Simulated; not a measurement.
Effect of Ga on a Sb site (antisite) on GaSb

Base system: a 16-atom supercell of GaSb in the zinc blende structure (space group F-43m, No. 216; a = 6.132 Å) at its relaxed geometry.

Modification: a neutral Ga on a Sb site (antisite), atoms relaxed at fixed cell, starting from a slightly rattled geometry.

Method: r2SCAN, PAW, cutoff 500 eV, no spin-orbit coupling. Settings: 5×5×5 k-points, 0.01 eV Fermi–Dirac smearing.

```csv
quantity,base,changed,shift
pressure,0.0 GPa,-1.1 GPa,-1.1 GPa
largest displacement of a host atom from its site in the perfect cell,–,0.13 Å,–
```

Final structure:

```xyz
16
Lattice="0.0000 6.1324 6.1324 6.1324 0.0000 6.1324 6.1324 6.1324 0.0000" Properties=species:S:1:pos:R:3 pbc="T T T"
Ga     4.5976     4.6054     4.5973
Sb     7.6639     7.6720     4.6197
Sb     7.6639     4.6280     7.6635
Sb    10.7078     7.6719     7.6636
Sb     4.6201     7.6719     7.6636
Sb     7.6639    10.7159     7.6635
Sb     7.6638     7.6720    10.7075
Sb    10.7301    10.7382    10.7297
Ga     0.0064     0.0145     0.0060
Ga     3.0565     3.0645     0.0061
Ga     3.0563     0.0147     3.0560
Ga     6.0552     3.1486     3.1396
Ga     0.0066     3.0645     3.0560
Ga     3.1400     6.0635     3.1398
Ga     9.2726     9.2809     6.0546
Ga     6.0549     6.0632     6.0544
```

The cell is small, so the values are those of an ordered compound at a high defect concentration; dilute-limit values will differ. Seeded moments were not kept for Ga on a Sb site (antisite). The defect cell was run with spin polarisation and ends non-magnetic (0.0 μB).
